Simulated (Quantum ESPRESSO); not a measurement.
## Quantum ESPRESSO run on La₂CdNi₂ (Cmmm, 5 atoms in the cell): self-consistent single point

Method: PBEsol, GBRV 1.5 ultrasoft (PBESOL) pseudopotentials (plane waves; Quantum ESPRESSO 7.5).

The input file:

```fortran
&control
  calculation = 'scf',
  prefix = 'La2CdNi2',
  outdir = './tmp',
  pseudo_dir = './',
  tprnfor = .true.,
  tstress = .true.,
/
&system
  ibrav = 9,
  celldm(1) = 7.7071988664,
  celldm(2) = 3.728579856093,
  celldm(3) = 0.958803464237,
  nat = 5,
  ntyp = 3,
  ecutwfc = 50,
  ecutrho = 400,
  occupations = 'smearing',
  smearing = 'methfessel-paxton',
  degauss = 0.019992,
/
&electrons
  conv_thr = 1.0d-9,
/
ATOMIC_SPECIES
La   138.9055  la_pbesol_v1.uspp.F.UPF
Cd   112.4140  cd_pbesol_v1.uspp.F.UPF
Ni    58.6934  ni_pbesol_v1.4.uspp.F.UPF
ATOMIC_POSITIONS bohr
La   -3.8535994332   -3.9467267305   -3.6948444863
La   -3.8535994332    3.9467267305   -3.6948444863
Cd    0.0000000000    0.0000000000    0.0000000000
Ni   -3.8535994332   -8.5250906645    0.0000000000
Ni   -3.8535994332    8.5250906645    0.0000000000
K_POINTS automatic
5 5 5  0 0 0
```

Output (repeated stretches shortened):

```
     G-vector sticks info
     --------------------
     sticks:   dense  smooth     PW     G-vecs:    dense   smooth      PW
     Sum        3535    1769    535               110541    39161    6581

     bravais-lattice index     =            9
     lattice parameter (alat)  =       7.7072  a.u.
     unit-cell volume          =     818.3380 (a.u.)^3
     number of atoms/cell      =            5
     number of atomic types    =            3
     number of electrons       =        70.00
     number of Kohn-Sham states=           42
     kinetic-energy cutoff     =      50.0000  Ry
     charge density cutoff     =     400.0000  Ry
     scf convergence threshold =      1.0E-09
     mixing beta               =       0.7000
     number of iterations used =            8  plain     mixing
     Exchange-correlation= SLA  PW   PSX  PSC
                           (   1   4  10   8   0   0   0)

     crystal axes: (cart. coord. in units of alat)
               a(1) = (   0.500000   1.864290   0.000000 )
               a(2) = (  -0.500000   1.864290   0.000000 )
               a(3) = (   0.000000   0.000000   0.958803 )

     reciprocal axes: (cart. coord. in units 2 pi/alat)
               b(1) = (  1.000000  0.268199 -0.000000 )
               b(2) = ( -1.000000  0.268199  0.000000 )
               b(3) = (  0.000000 -0.000000  1.042967 )

     ./la_pbesol_v1.uspp.F.UPF
     Pseudo is Ultrasoft + core correction, Zval = 11.0
     Using radial grid of  995 points,  8 beta functions with:
     Q(r) pseudized with  8 coefficients,  rinner =    1.700   1.700   1.700
                                                       1.700   1.700   1.700
                                                       1.700

     ./cd_pbesol_v1.uspp.F.UPF
     Pseudo is Ultrasoft + core correction, Zval = 12.0
     Using radial grid of  889 points,  6 beta functions with:
     Q(r) pseudized with  6 coefficients,  rinner =    1.000   1.000   1.000
                                                       1.000   1.000

     ./ni_pbesol_v1.4.uspp.F.UPF
     Pseudo is Ultrasoft + core correction, Zval = 18.0
     Using radial grid of  865 points,  6 beta functions with:
     Q(r) pseudized with 10 coefficients,  rinner =    0.980   0.980   0.980
                                                       0.980   0.980

     atomic species   valence    mass     pseudopotential
     La               11.00   138.90550     La( 1.00)
     Cd               12.00   112.41400     Cd( 1.00)
     Ni               18.00    58.69340     Ni( 1.00)

      8 Sym. Ops., with inversion, found

   Cartesian axes

     site n.     atom                  positions (alat units)
         1        La     tau(   1) = (  -0.5000000  -0.5120832  -0.4794017  )
         2        La     tau(   2) = (  -0.5000000   0.5120832  -0.4794017  )
         3        Cd     tau(   3) = (   0.0000000   0.0000000   0.0000000  )
         4        Ni     tau(   4) = (  -0.5000000  -1.1061205   0.0000000  )
         5        Ni     tau(   5) = (  -0.5000000   1.1061205   0.0000000  )

     number of k points=    27  Methfessel-Paxton smearing, width (Ry)=  0.0200
                       cart. coord. in units 2pi/alat
        k(    1) = (   0.0000000   0.0000000   0.0000000), wk =   0.0160000
        k(    2) = (   0.0000000   0.0000000   0.2085933), wk =   0.0320000
        k(    3) = (   0.0000000   0.0000000   0.4171866), wk =   0.0320000
   [... 24 lines left out ...]

     Dense  grid:   110541 G-vectors     FFT dimensions: (  96,  96,  48)

     Smooth grid:    39161 G-vectors     FFT dimensions: (  72,  72,  36)

     Initial potential from superposition of free atoms

     starting charge      65.4412, renormalised to      70.0000

     negative rho (up, down):  1.870E-01 0.000E+00

     Self-consistent Calculation

     iteration #  1     ecut=    50.00 Ry     beta= 0.70
     Davidson diagonalization with overlap
     ethr =  1.00E-02,  avg # of iterations =  3.6

     negative rho (up, down):  1.863E-02 0.000E+00

     total energy              =    -920.83867622 Ry
     estimated scf accuracy    <     109.16281529 Ry

     iteration #  2     ecut=    50.00 Ry     beta= 0.70
     Davidson diagonalization with overlap
     ethr =  1.00E-02,  avg # of iterations =  8.6

     negative rho (up, down):  2.017E-02 0.000E+00

     total energy              =    -981.21384698 Ry
     estimated scf accuracy    <     375.88329054 Ry

     iteration #  3     ecut=    50.00 Ry     beta= 0.70
     Davidson diagonalization with overlap
     ethr =  1.00E-02,  avg # of iterations =  6.7

     negative rho (up, down):  2.165E-02 0.000E+00

     total energy              =   -1009.27912427 Ry
     estimated scf accuracy    <      48.65846590 Ry

   [... 27 blocks of this kind left out ...]

     iteration # 31     ecut=    50.00 Ry     beta= 0.70
     Davidson diagonalization with overlap
     ethr =  3.75E-11,  avg # of iterations =  1.9

     negative rho (up, down):  1.356E-01 0.000E+00

     total energy              =   -1005.15421407 Ry
     estimated scf accuracy    <       0.00000003 Ry

     iteration # 32     ecut=    50.00 Ry     beta= 0.70
     Davidson diagonalization with overlap
     ethr =  3.75E-11,  avg # of iterations =  3.1

     negative rho (up, down):  1.356E-01 0.000E+00

     End of self-consistent calculation

          k = 0.0000 0.0000 0.0000 (  4925 PWs)   bands (ev):

   -90.7202 -90.7085 -51.3186 -51.3026 -51.2914 -51.2538 -51.2421 -51.2223
   -20.8616 -20.8178  -4.8681  -4.4073  -4.3348  -4.3344  -4.2919  -4.2399
     3.3281   3.4271   3.4837   3.4987   3.5111   5.9883   8.6923   8.6925
     9.2119   9.3064   9.6073   9.6658  10.0032  10.2100  10.5477  10.5899
    10.8262  11.1155  12.1760  12.6959  12.9871  13.1846  13.2908  13.4838
    13.8061  13.8987

          k = 0.0000 0.0000 0.2086 (  4889 PWs)   bands (ev):

   -90.7202 -90.7085 -51.3186 -51.3027 -51.2915 -51.2538 -51.2421 -51.2222
   -20.8463 -20.8038  -4.8306  -4.5217  -4.4410  -4.3892  -4.3167  -4.3149
     3.3798   3.4556   3.4603   3.4775   3.4905   6.5696   8.4583   9.0865
     9.4506   9.4724   9.5474   9.7810   9.9131  10.3106  10.4818  10.6791
    10.8298  11.1642  12.2519  12.5063  12.9527  12.9703  13.1288  13.6135
    13.7492  13.7855

   [... 25 blocks of this kind left out ...]

     the Fermi energy is    11.7803 ev

!    total energy              =   -1005.15421408 Ry
     estimated scf accuracy    <          9.9E-10 Ry
     smearing contrib. (-TS)   =       0.00214981 Ry
     internal energy E=F+TS    =   -1005.15636389 Ry

     The total energy is F=E-TS. E is the sum of the following terms:
     one-electron contribution =    -721.67552953 Ry
     hartree contribution      =     398.78684214 Ry
     xc contribution           =    -207.02506723 Ry
     ewald contribution        =    -475.24260927 Ry

     convergence has been achieved in  32 iterations

     negative rho (up, down):  1.356E-01 0.000E+00

     Forces acting on atoms (cartesian axes, Ry/au):

     atom    1 type  1   force =     0.00000000   -0.01290995    0.00000000
     atom    2 type  1   force =     0.00000000    0.01290995    0.00000000
     atom    3 type  2   force =     0.00000000    0.00000000    0.00000000
     atom    4 type  3   force =     0.00000000    0.00328493    0.00000000
     atom    5 type  3   force =     0.00000000   -0.00328493    0.00000000

     Total force =     0.018839     Total SCF correction =     0.000072

     negative rho (up, down):  1.356E-01 0.000E+00
          total   stress  (Ry/bohr**3)                   (kbar)     P=      -55.40
  -0.00040530  -0.00000000   0.00000000          -59.62       -0.00        0.00
   0.00000000  -0.00036955   0.00000000            0.00      -54.36        0.00
   0.00000000   0.00000000  -0.00035497            0.00        0.00      -52.22

   JOB DONE.
```

The run converged in 32 iterations.

The starting cell comes from a database of computed structures (which also holds hypothetical and non-ambient phases and stackings), without a prior relaxation at this level. Its lattice was rescaled by a random factor within 2.5 % of one. Spin polarisation is off. With a pressure of about -6 GPa the cell is away from its equilibrium volume at this level.

Cost on one core of a shared machine: roughly 10 min.
